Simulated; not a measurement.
## Antifluorite K2Se: smallest direct gap on the k points sampled by level of theory

No measured value is used here.

Q: Put these levels in order of the smallest direct gap on the k points sampled that they give for antifluorite K2Se, smallest first: G0W0@PBEsol, HSE06+SOC, LDA.

A: LDA (2.04 eV), HSE06+SOC (3.03 eV), G0W0@PBEsol (3.78 eV)

Computed values are for a static lattice. Spin–orbit coupling is included only where a level's name says +SOC; with heavier elements it mostly lowers gaps and can invert bands.  A ± on a computed value is a rough bar: the spread of its extrapolation, a floor set from checks against published values, or a statistical error. Values are at the measured cell. Cutoffs and k meshes differ between the levels. The program's density-functional and Hartree–Fock values are scalar-relativistic unless marked +SOC, with PAW data made under PBE.
